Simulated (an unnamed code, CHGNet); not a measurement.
For GaSe (P-6m2, No. 187), the machine-learned potential CHGNet 0.3.0 (trained on PBE and PBE+U data) gives:

* **lattice constant a**: 3.827 Å
* **lattice parameter c**: 16.140 Å

**Question.** What does r²SCAN (unnamed code, PAW) give for the same quantities?

**Answer.** 
- lattice constant a: 3.772 Å (drops by 1.4 %)
- lattice parameter c: 16.670 Å (grows by 3.3 %)

Changes are worked out from the printed values.

Unless a cell is named, each level is at its own relaxed cell (CHGNet 0.3.0 25.59, r²SCAN 25.68 Å³/atom).

Caveats: for a layered or molecular solid the relaxed cell lies over 5 % above the published volume, where the minimum can be shallow (r²SCAN); the cell comes from a level without a dispersion term, which matters for the spacing of layers, chains or molecules (r²SCAN). The unnamed code's density-functional and Hartree–Fock values are scalar-relativistic unless marked +SOC, with PAW data made under PBE.
